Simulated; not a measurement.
```yaml
crystal:
  lattice:
    - [3.84765, 0.00000, 0.00000]
    - [-1.92382, 3.33216, 0.00000]
    - [0.00000, 0.00000, 56.62926]
  atoms:
    - { symbol: Zn, position: [0.00000, 0.00000, 0.00006] }
    - { symbol: S, position: [0.00000, 0.00000, 0.04173] }
    - { symbol: Zn, position: [0.66667, 0.33333, 0.05563] }
    - { symbol: S, position: [0.66667, 0.33333, 0.09725] }
    - { symbol: Zn, position: [0.33333, 0.66667, 0.11114] }
    - { symbol: S, position: [0.33333, 0.66667, 0.15277] }
    - { symbol: Zn, position: [0.00000, 0.00000, 0.16666] }
    - { symbol: S, position: [0.00000, 0.00000, 0.20828] }
    - { symbol: Zn, position: [0.66667, 0.33333, 0.22217] }
    - { symbol: S, position: [0.66667, 0.33333, 0.26380] }
    - { symbol: Zn, position: [0.33333, 0.66667, 0.27775] }
    - { symbol: S, position: [0.33333, 0.66667, 0.31943] }
    - { symbol: Zn, position: [0.66667, 0.33333, 0.33340] }
    - { symbol: S, position: [0.66667, 0.33333, 0.37506] }
    - { symbol: Zn, position: [0.33333, 0.66667, 0.38896] }
    - { symbol: S, position: [0.33333, 0.66667, 0.43058] }
    - { symbol: Zn, position: [0.00000, 0.00000, 0.44447] }
    - { symbol: S, position: [0.00000, 0.00000, 0.48610] }
    - { symbol: Zn, position: [0.66667, 0.33333, 0.49999] }
    - { symbol: S, position: [0.66667, 0.33333, 0.54162] }
    - { symbol: Zn, position: [0.33333, 0.66667, 0.55551] }
    - { symbol: S, position: [0.33333, 0.66667, 0.59713] }
    - { symbol: Zn, position: [0.00000, 0.00000, 0.61109] }
    - { symbol: S, position: [0.00000, 0.00000, 0.65276] }
    - { symbol: Zn, position: [0.33333, 0.66667, 0.66673] }
    - { symbol: S, position: [0.33333, 0.66667, 0.70840] }
    - { symbol: Zn, position: [0.00000, 0.00000, 0.72230] }
    - { symbol: S, position: [0.00000, 0.00000, 0.76392] }
    - { symbol: Zn, position: [0.66667, 0.33333, 0.77781] }
    - { symbol: S, position: [0.66667, 0.33333, 0.81943] }
    - { symbol: Zn, position: [0.33333, 0.66667, 0.83332] }
    - { symbol: S, position: [0.33333, 0.66667, 0.87495] }
    - { symbol: Zn, position: [0.00000, 0.00000, 0.88884] }
    - { symbol: S, position: [0.00000, 0.00000, 0.93046] }
    - { symbol: Zn, position: [0.66667, 0.33333, 0.94442] }
    - { symbol: S, position: [0.66667, 0.33333, 0.98609] }
```

Computed with PBE (plane waves to 420 eV, PAW). Scalar-relativistic, without spin–orbit coupling; PBE gaps are too small against experiment. Its k-point mesh 9×9×1, Fermi–Dirac width 0.01 eV.

Q: Which polytype is this, and how does it compare with the cubic form?

A: ZnS 18R (hcccch), stacking ACBACBCBACBABACBAC, hexagonality 33 %, space group R3m (a stacking that need not occur in nature); +0.9 meV/atom against 3C, layer spacing over a = 0.8177 (ideal 0.8165).
